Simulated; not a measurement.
Start of a relaxation of WSe2 on TaS2 (TaS2 trigonal-prismatic (1H); WSe2 trigonal-prismatic (1H); facing atoms over hollows or bridges; layers strained to one cell):

```xyz
6
Lattice="3.3128 0.0000 0.0000 -1.6564 2.8690 0.0000 0.0000 0.0000 27.6000" Properties=species:S:1:pos:R:3 pbc="T T T"
S      1.6564     0.9563     9.0000
Ta     0.0000     1.9127    10.5700
S      1.6564     0.9563    12.1400
Se     0.0000     1.9127    15.2400
W      1.6564     0.9563    16.9200
Se     0.0000     1.9127    18.6000
```

Computed with PBE+D3(BJ) (plane waves to 420 eV, PAW). Spin–orbit coupling is left out; the runs are not spin-polarised. Its k-point mesh 15×15×1, Fermi–Dirac width 0.05 eV. A dipole correction is on.

Held fixed: the whole cell; free forces relaxed under 0.012 eV/Å.

Task: What does it relax into, and how much energy is released?

Result: The energy falls by 0.008 eV, and the end has space group P3m1, which the start had and the run cannot lower; the largest move of an atom within the cell is 0.085 Å (Se6).

```xyz
6
Lattice="3.3128 0.0000 0.0000 -1.6564 2.8690 0.0000 0.0000 0.0000 27.6000" Properties=species:S:1:pos:R:3 pbc="T T T"
S      1.6564     0.9563     9.0842
Ta     0.0000     1.9127    10.6506
S      1.6564     0.9563    12.2140
Se     0.0000     1.9127    15.1660
W      1.6564     0.9563    16.8402
Se     0.0000     1.9127    18.5150
```
